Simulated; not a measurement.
Worked example: self-consistent single point of Zn (P-3m1, 2 atoms in the cell) in the unnamed code.

Method: PBE, harder PAW files (source: dft) (plane waves; the unnamed code).

```
Zn
1.0
    1.33665    -2.31515     0.00000
    1.33665     2.31515     0.00000
    0.00000     0.00000     4.97475
Zn
2
Cartesian
  1.33665   0.77172   1.29369
  1.33665  -0.77172   3.73106
```

Reference input (self-consistent single point, DFT, PBE, plane waves, default PAW files): basis.ecutwfc = 30.9 Ry; kpoints.mp_grid.grid = 14 14 7; hamiltonian.xc = pbe; hamiltonian.pseudopotentials = {kind: paw} (the program's default PAW files); scf.occupations.method = gaussian; scf.occupations.width = 0.0073 Ry. This run's input differs from it in these lines:

Unnamed-code input:
```diff
@@ -9,3 +9,3 @@
 basis:
-  ecutwfc: 30.9 Ry
+  ecutwfc: 72.8 Ry
 kpoints:
@@ -17,2 +17,3 @@
     kind: paw
+    source: dft
 scf:
```

The program printed (abridged):

```
SCF iter   1: F=—  HF=-14966.469305 eV  |F-HF|=—  |Δ(HF+E_count)|=         —  Δρ=5.67e-2  dr2=8.21e-1  ethr=3.10e-3  ⟨swp⟩=5.3  Hψ=12804  notcnv=0
all-band conjugate gradients solve this SCF's bands
preconditioner: auto → Kerker (q_TF=auto, 2.850 Å⁻¹)
SCF iter   2: F=—  HF=-14966.297836 eV  |F-HF|=—  |Δ(HF+E_count)|=   1.71e-1  Δρ=2.72e-2  dr2=1.00e-1  ethr=2.05e-3  ⟨swp⟩=2.0  Hψ=6810  notcnv=0  defer=3
   [... lines left out ...]
SCF iter   5: F=—  HF=-14966.254322 eV  |F-HF|=—  |Δ(HF+E_count)|=   1.22e-3  Δρ=7.25e-4  dr2=7.84e-5  ethr=4.53e-6  ⟨swp⟩=2.1  Hψ=7454  notcnv=0  defer=3
SCF iter   6: F=—  HF=-14966.254342 eV  |F-HF|=—  |Δ(HF+E_count)|=   2.03e-5  Δρ=1.75e-4  dr2=6.01e-6  ethr=1.96e-7  ⟨swp⟩=2.0  Hψ=5217  notcnv=0  defer=3
SCF iter   7: F=—  HF=-14966.254344 eV  |F-HF|=—  |Δ(HF+E_count)|=   2.10e-6  Δρ=3.73e-5  dr2=3.35e-7  ethr=1.50e-8  ⟨swp⟩=2.0  Hψ=5060  notcnv=0  defer=3
SCF iter   8: F=-14966.254344 eV  HF=-14966.254344 eV  |F-HF|=7.79e-10  |Δ(HF+E_count)|=   1.27e-7  Δρ=6.44e-6  dr2=9.67e-9  ethr=2.50e-10  ⟨swp⟩=4.7  Hψ=12461  notcnv=0
SCF 1 converged in 8 iterations: F = -14966.254344 eV  dr2 = 9.67e-9
Free energy (F): -14966.254344 eV
Internal energy: -14966.251081 eV  (E = F + TS)
E sigma→0 (E₀):  -14966.252713 eV
Entropy (-TS):   -0.003263 eV (-1.632 meV/atom)
Fermi energy:    13.625040 eV
--- Forces (eV/Å), atoms counted from 1 ---
  atom   1  Zn     0.00000000     0.00000000    -0.10529468
  atom   2  Zn     0.00000000    -0.00000000     0.10529468
--- Stress (GPa, compression-positive) ---
       -0.758923       0.000000      -0.000000
        0.000000      -0.758923      -0.000000
       -0.000000       0.000000      -1.649676
  P = ⅓ Tr σ = -1.0558 GPa (-10.558 kbar)
  The stress holds the Pulay correction. Without it, at fixed plane waves, as pw.x and ABINIT print it: P = -1.0597 GPa
```

The run converged in 8 iterations. Against the reference run the pressure moves little (-1.07 to -1.06 GPa) and the largest force stays at 0.105 eV/Å.

The starting cell has typed, rounded lattice constants, without a prior relaxation at this level. Its lattice was rescaled by up to half a per cent. One atom was moved a little off its site on purpose. The unnamed code's pressure includes its estimate of the finite-basis (Pulay) stress.
